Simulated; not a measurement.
Step 1 of the relaxation of Cu vacancy + Sc on the Cu site in fcc Cu, charge 0: positions (Å) and forces (eV/Å). Calculation: PBE, PAW (plane waves to 420 eV). 6×6×6 shifted k-points, no spin polarisation. The relaxation began from host sites. No random moves were made, so the site's symmetry is held.

```
31
Lattice="7.2600 0.0000 0.0000 0.0000 7.2600 0.0000 0.0000 0.0000 7.2600" Properties=species:S:1:pos:R:3:forces:R:3 pbc="T T T"
Sc     0.0000     1.8150     1.8150    0.0000   -0.7242   -0.7242
Cu     1.8150     0.0000     1.8150    0.3923   -0.4715   -0.0877
Cu     1.8150     1.8150     0.0000    0.3923   -0.0877   -0.4715
Cu     0.0000     0.0000     3.6300    0.0000   -0.4455    0.3957
Cu     0.0000     1.8150     5.4450    0.0000   -0.1359    0.1557
Cu     1.8150     0.0000     5.4450   -0.1059   -0.0250    0.1656
Cu     1.8150     1.8150     3.6300    0.4180   -0.0056    0.4450
Cu     0.0000     3.6300     0.0000    0.0000    0.3957   -0.4455
Cu     0.0000     5.4450     1.8150    0.0000    0.1557   -0.1359
Cu     1.8150     3.6300     1.8150    0.4180    0.4450   -0.0056
Cu     1.8150     5.4450     0.0000   -0.1059    0.1656   -0.0250
Cu     0.0000     3.6300     3.6300    0.0000    0.4002    0.4002
Cu     0.0000     5.4450     5.4450    0.0000    0.1824    0.1824
Cu     1.8150     3.6300     5.4450    0.0292    0.0357    0.0299
Cu     1.8150     5.4450     3.6300    0.0292    0.0299    0.0357
Cu     3.6300     0.0000     0.0000    0.0000   -0.0345   -0.0345
Cu     3.6300     1.8150     1.8150    0.0000   -0.0233   -0.0233
Cu     5.4450     0.0000     1.8150   -0.3923   -0.4715   -0.0877
Cu     5.4450     1.8150     0.0000   -0.3923   -0.0877   -0.4715
Cu     3.6300     0.0000     3.6300    0.0000   -0.0418    0.0694
Cu     3.6300     1.8150     5.4450    0.0000   -0.0264    0.0004
Cu     5.4450     0.0000     5.4450    0.1059   -0.0250    0.1656
Cu     5.4450     1.8150     3.6300   -0.4180   -0.0056    0.4450
Cu     3.6300     3.6300     0.0000    0.0000    0.0694   -0.0418
Cu     3.6300     5.4450     1.8150    0.0000    0.0004   -0.0264
Cu     5.4450     3.6300     1.8150   -0.4180    0.4450   -0.0056
Cu     5.4450     5.4450     0.0000    0.1059    0.1656   -0.0250
Cu     3.6300     3.6300     3.6300    0.0000    0.0417    0.0417
Cu     3.6300     5.4450     5.4450    0.0000    0.0137    0.0137
Cu     5.4450     3.6300     5.4450   -0.0292    0.0357    0.0299
Cu     5.4450     5.4450     3.6300   -0.0292    0.0299    0.0357
```

The cell's energy here lies 0.40 eV above the relaxed end, reached after 6 steps.
